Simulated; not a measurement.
Be₅Au (F-43m, No. 216) was calculated with PBE-D3(BJ) (PAW).

Run with plane-wave cutoff 500 eV, scalar-relativistic PAW data made under PBE.

Computed at the level's own relaxed cell.

Task: Predict the equilibrium volume per atom and lattice parameter a.

Result: 
- equilibrium volume per atom = 9.05 Å³/atom
- lattice parameter a = 6.012 Å

Spin–orbit coupling is not included; it can shift volumes and moduli of such heavy elements.

The computed numbers hold no vibrational or temperature effects.

Computing time: about 120 core-seconds (a rough figure).
